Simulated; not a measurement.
Start of a relaxation of (BP)5/(AlN)4 zinc blende (111) superlattice on AlN (AlN held in this type, which need not be the stable form):

```
CELL_PARAMETERS angstrom
      3.11346     0.00000     0.00000
     -1.55673     2.69633     0.00000
      0.00000     0.00000    23.61579
ATOMIC_POSITIONS crystal
  B  0.00000 0.00000 0.00000
  P  0.00000 0.00000 0.08541
  B  0.33333 0.66667 0.11388
  P  0.33333 0.66667 0.19930
  B  0.66667 0.33333 0.22777
  P  0.66667 0.33333 0.31318
  B  0.00000 0.00000 0.34165
  P  0.00000 0.00000 0.42706
  B  0.33333 0.66667 0.45554
  P  0.33333 0.66667 0.54095
  Al 0.66667 0.33333 0.56864
  N  0.66667 0.33333 0.64937
  Al 0.00000 0.00000 0.67628
  N  0.00000 0.00000 0.75702
  Al 0.33333 0.66667 0.78393
  N  0.33333 0.66667 0.86466
  Al 0.66667 0.33333 0.89157
  N  0.66667 0.33333 0.97231
```

Method: PBE (plane waves to 420 eV, PAW). No spin–orbit coupling. Its k-point mesh 9×9×1, Fermi–Dirac width 0.01 eV.

Held fixed: cell quantities a, b, angles; free forces relaxed under 0.02 eV/Å.

Q: What does it relax into, and how much energy is released?

A: The energy falls by 3.580 eV, and the end has space group P3m1, which the start had and the run cannot lower.

```
CELL_PARAMETERS angstrom
      3.11346     0.00000     0.00000
     -1.55673     2.69633     0.00000
      0.00000     0.00000    23.85919
ATOMIC_POSITIONS crystal
  B  0.00000 0.00000 0.00026
  P  0.00000 0.00000 0.08204
  B  0.33333 0.66667 0.11027
  P  0.33333 0.66667 0.19261
  B  0.66667 0.33333 0.22110
  P  0.66667 0.33333 0.30343
  B  0.00000 0.00000 0.33192
  P  0.00000 0.00000 0.41441
  B  0.33333 0.66667 0.44255
  P  0.33333 0.66667 0.52478
  Al 0.66667 0.33333 0.58216
  N  0.66667 0.33333 0.66093
  Al 0.00000 0.00000 0.68748
  N  0.00000 0.00000 0.76696
  Al 0.33333 0.66667 0.79381
  N  0.33333 0.66667 0.87362
  Al 0.66667 0.33333 0.89999
  N  0.66667 0.33333 0.98020
```
